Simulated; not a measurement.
Starting structure for the (110) surface of bcc Mo, a cell of two sites (a+b, b-a), one Mo site of the top plane empty (bottom of the slab: a bare face, its two planes held).

```
CELL_PARAMETERS angstrom
      1.82490     2.58080     0.00000
     -3.64980     2.58080     0.00000
      0.00000     0.00000    27.50000
ATOMIC_POSITIONS crystal
  Mo 0.50000 0.00000 0.29681
  Mo 0.00000 0.50000 0.29681
  Mo 0.00000 0.00000 0.37809
  Mo 0.50000 0.50000 0.37809
  Mo 0.50000 0.00000 0.45936
  Mo 0.00000 0.50000 0.45936
  Mo 0.00000 0.00000 0.54064
  Mo 0.50000 0.50000 0.54064
  Mo 0.50000 0.00000 0.62191
  Mo 0.00000 0.50000 0.62191
  Mo 0.50000 0.50000 0.70319
```

All values below come from PBE (plane waves to 420 eV, PAW).

Model: 11-atom slab, 11.2 Å thick at the start with caps and adatoms (thin: gaps and levels are the slab's own), 12x9x1 mesh, Fermi-Dirac 0.1 eV, dipole correction, 4 atoms held, the rest relaxed; held to the start's symmetry, so lower structures may exist; no spin, no spin-orbit, no U. Held atoms (counted from 1): 1, 2, 3, 4.

### Question
Which atoms move most when this structure relaxes, how far, and what energy is gained?

### Answer
the energy falls by 0.82 eV. In PBE it lies 0.18 eV a 1x1 cell over the lowest computed structure of the same composition (one row in 2 of the top plane missing). Moves over a fifth of the largest (Å, atoms counted from 1):

```
atom    Δx    Δy     Δz
----  ----  ----  -----
Mo11  0.00  0.00  -0.47
Mo9   0.00  0.00   0.16
```

Path of the relaxation:

| step | E − E_final (eV) | largest force component (eV/Å) |
|---|---|---|
| 1 | 0.821 | 2.828 |
| 2 | 0.235 | 1.598 |
| 3 | 0.028 | 0.479 |
| 4 | 0.004 | 0.237 |
| 5 | 0.000 | 0.081 |
| 6 | 0.000 | 0.015 |
| 7 | 0.000 | 0.015 |
